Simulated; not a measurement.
```
ZnSiP2
1.0
   -2.62799     2.70926     5.26983
    2.62799    -2.70926     5.26983
    2.62799     2.70926    -5.26983
Zn Si P
2 2 4
Direct
  0.99925   0.99925   0.00000
  0.75075   0.25075   0.50000
  0.50050   0.50050   0.00000
  0.24950   0.74950   0.50000
  0.87500   0.86023   0.48523
  0.14225   0.62500   0.01725
  0.37500   0.38977   0.51477
  0.60775   0.12500   0.98275
```

No spin polarisation.

The values are results of PBE (PAW; 420 eV plane waves; no spin-orbit coupling), not measurements. k-mesh 9×9×9 (Γ-centred); smearing 0.05 eV (Fermi–Dirac).

**Question.** Predict the stress, band gap and electron mass.

**Answer.** 
- Stress (xx, yy, zz, yz, xz, xy; compression positive) = (4.21, 1.91, 2.05, 0.00, 0.00, 0.00) GPa
- Band gap = 1.26 eV
- Electron mass = 0.68 mₑ along x, 0.26 mₑ across (off the special points)

The cells carry an imposed strain or load. Effective masses come from finite differences of ±0.01 Å⁻¹. Stability against distortions was not tested. The cell was made from ZnSiP$_{2}$ in the chalcopyrite structure (space group I-42d, No. 122) by this change: uniaxial strain ε_xx = −3.00 %.
